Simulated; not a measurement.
The starting structures come from a database of crystals and need not be the phases stable at ambient conditions.

 Where the default PAW files enter, the runs use the earlier of the program's two default sets.

Input:

```
O2Te
1.0
    4.82587     0.00000     0.00000
    0.00000     7.65414     0.00000
    0.00000     0.00000     4.82587
Te O
4 8
Direct
  0.97275   0.00000   0.02725
  0.47275   0.25000   0.47275
  0.02725   0.50000   0.97275
  0.52725   0.75000   0.52725
  0.86051   0.81527   0.25994
  0.24006   0.06527   0.36051
  0.13949   0.31527   0.74006
  0.75994   0.56527   0.63949
  0.63949   0.93473   0.75994
  0.25994   0.68473   0.86051
  0.36051   0.43473   0.24006
  0.74006   0.18473   0.13949
```

Space group of this cell: P4_32_12. The cell is taken as given.

Calculation: r2SCAN (plane waves, PAW).

The current runs along the normal of the first two printed vectors; no spin-orbit coupling. Scaled by the factor s: both lengths across the current (ions clamped). Meshes 6×4×6 and 6×4 across the current in all rows.

```json
[
 {"s": "0.98", "mean pressure (GPa)": "7.5", "slowest mid-gap decay constant κ (1/Å)": "?"},
 {"s": "1.00", "mean pressure (GPa)": "0.4", "slowest mid-gap decay constant κ (1/Å)": "0.415"},
 {"s": "1.02", "mean pressure (GPa)": "-5.3", "slowest mid-gap decay constant κ (1/Å)": "0.405"}
]
```

Problem. Take the slope of the slowest mid-gap decay constant κ against ln s from the two given rows, extrapolate to s = 0.98, and say what the run there gives.

Solution. Slope = (0.405 − 0.415) / ln 1.02 = -0.505 1/Å. The line gives 0.415 + (-0.505) × ln 0.98 = 0.425 1/Å. The run gives 0.424 1/Å, close to the line.
